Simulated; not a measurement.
Pressure series in PbTiO3

The parent structure is PbTiO₃ (space group P4mm, No. 99; a = 3.860 Å, c = 4.260 Å).

Cell and atoms are relaxed at each pressure.

Method: PBEsol, PAW, 420 eV (without spin-orbit coupling).

Candidates:
(a) pressure 18 GPa
(b) pressure 45 GPa
(c) pressure 1.8 GPa
(d) pressure 30 GPa

Base values:

- Band gap: 1.70 eV

Problem. Order them by band gap, lowest first.

Solution. (b) pressure 45 GPa (1.18 eV), (d) pressure 30 GPa (1.32 eV), (a) pressure 18 GPa (1.43 eV), (c) pressure 1.8 GPa (1.63 eV)

Spin-orbit coupling, missing from the scalar runs, can matter with Pb. Load acts through the strain it causes; cell and atoms are relaxed under it. No phonon test of stability was made. No other phases were tried under pressure. All final runs are without spin polarisation.
